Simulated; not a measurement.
# bcc Mo (0 0 1) on rock-salt YN (0 0 1) (film strained to the substrate, started from cuts of the bulks and a machine-learned relaxation; slabs N24Y24 and Mo30, which can lie off the formulas)

A periodic stack without vacuum, bcc Mo (0 0 1) on rock-salt YN (0 0 1) (film strained to the substrate, started from cuts of the bulks and a machine-learned relaxation; slabs N24Y24 and Mo30, which can lie off the formulas): substrate slab N24Y24, film Mo30, surface cells [[2, 0], [2, 2]] and [[-2, 1], [-1, -2]], film strained by -1.8 and -1.8 %, outermost planes NY/NY and Mo/Mo as cut, which need not be the usual terminations and can put a slab off its formula.

The start was prepared with a machine-learned potential, and the result is one local minimum, with the in-plane cell held and forces under 0.04 eV/Å; the film can end far from its bulk form.

These are PBE (plane waves to 420 eV, PAW) values and carry that method's errors. Scalar-relativistic, without spin–orbit coupling; the runs are not spin-polarised; PBE gaps are too small against experiment. Its k-point mesh 4×4×1, Fermi–Dirac width 0.05 eV.

The interface area is 48.1 Å² and the period comes out as 24.78 Å. The heights between the nearest atoms of the two slabs at the two interfaces is 2.06 and 2.06 Å and the Mo–Y contacts across the interfaces within 1.22 times the sum of covalent radii is 42, mean 3.43 Å. The Mo–N contacts across the interfaces within 1.22 times the sum of covalent radii is 8, mean 2.14 Å.

```
CELL_PARAMETERS angstrom
      6.93818    -0.00019    -0.02971
      0.00003     6.93841     0.00201
      2.49652     0.28973    24.76849
ATOMIC_POSITIONS crystal
  N  0.64531 0.26500 0.14269
  N  0.14482 0.26523 0.14443
  N  0.64568 0.76513 0.14258
  N  0.14536 0.76464 0.14273
  N  0.93947 0.01720 0.04473
  N  0.43048 0.02887 0.04476
  N  0.92613 0.50930 0.04460
  N  0.42078 0.52225 0.04431
  N  0.57691 0.25663 0.34157
  N  0.07659 0.25647 0.34182
  N  0.57756 0.75639 0.34148
  N  0.07681 0.75571 0.34161
  N  0.86111 0.01056 0.24240
  N  0.36141 0.01077 0.24217
  N  0.86045 0.51084 0.24247
  N  0.36123 0.51149 0.24233
  N  0.49858 0.24999 0.53932
  N  0.00723 0.23832 0.53930
  N  0.51163 0.75773 0.53927
  N  0.01727 0.74496 0.53956
  N  0.79272 0.00220 0.44126
  N  0.29324 0.00215 0.43951
  N  0.79244 0.50208 0.44139
  N  0.29277 0.50256 0.44124
  Y  0.89502 0.01340 0.14468
  Y  0.39622 0.01520 0.14465
  Y  0.89364 0.51448 0.14462
  Y  0.39413 0.51606 0.14481
  Y  0.67796 0.26980 0.04740
  Y  0.17742 0.27064 0.05032
  Y  0.67847 0.76682 0.04702
  Y  0.17836 0.76803 0.04726
  Y  0.82712 0.00671 0.34116
  Y  0.32711 0.00677 0.34121
  Y  0.82723 0.50653 0.34091
  Y  0.32695 0.50641 0.34117
  Y  0.61090 0.26050 0.24284
  Y  0.11090 0.26043 0.24278
  Y  0.61082 0.76069 0.24307
  Y  0.11107 0.76083 0.24282
  Y  0.75980 0.99733 0.53665
  Y  0.26055 0.99664 0.53372
  Y  0.75961 0.50013 0.53689
  Y  0.25978 0.49930 0.53676
  Y  0.54292 0.25376 0.43930
  Y  0.04184 0.25197 0.43934
  Y  0.54438 0.75275 0.43934
  Y  0.04385 0.75115 0.43920
  Mo 0.20437 0.98873 0.68591
  Mo 0.38916 0.58503 0.69467
  Mo 0.79357 0.80225 0.69395
  Mo 0.02381 0.39943 0.69562
  Mo 0.60598 0.16584 0.69710
  Mo 0.05138 0.73251 0.62494
  Mo 0.41363 0.25844 0.62266
  Mo 0.71689 0.47187 0.64838
  Mo 0.96476 0.17944 0.62309
  Mo 0.48895 0.82070 0.62504
  Mo 0.15599 0.98582 0.82269
  Mo 0.35885 0.57552 0.82405
  Mo 0.75778 0.78542 0.82082
  Mo 0.96664 0.38696 0.82356
  Mo 0.55335 0.17930 0.82402
  Mo 0.07934 0.69217 0.75964
  Mo 0.28247 0.28166 0.76106
  Mo 0.68047 0.48257 0.76290
  Mo 0.88510 0.08863 0.75974
  Mo 0.47173 0.88105 0.76011
  Mo 0.02375 0.00795 0.96129
  Mo 0.38669 0.53470 0.95875
  Mo 0.72158 0.79767 0.93536
  Mo 0.94885 0.44607 0.95865
  Mo 0.47367 0.08709 0.96080
  Mo 0.04868 0.68194 0.88907
  Mo 0.23441 0.27867 0.89788
  Mo 0.64468 0.46576 0.88977
  Mo 0.83304 0.10259 0.88642
  Mo 0.41411 0.86761 0.88802
```
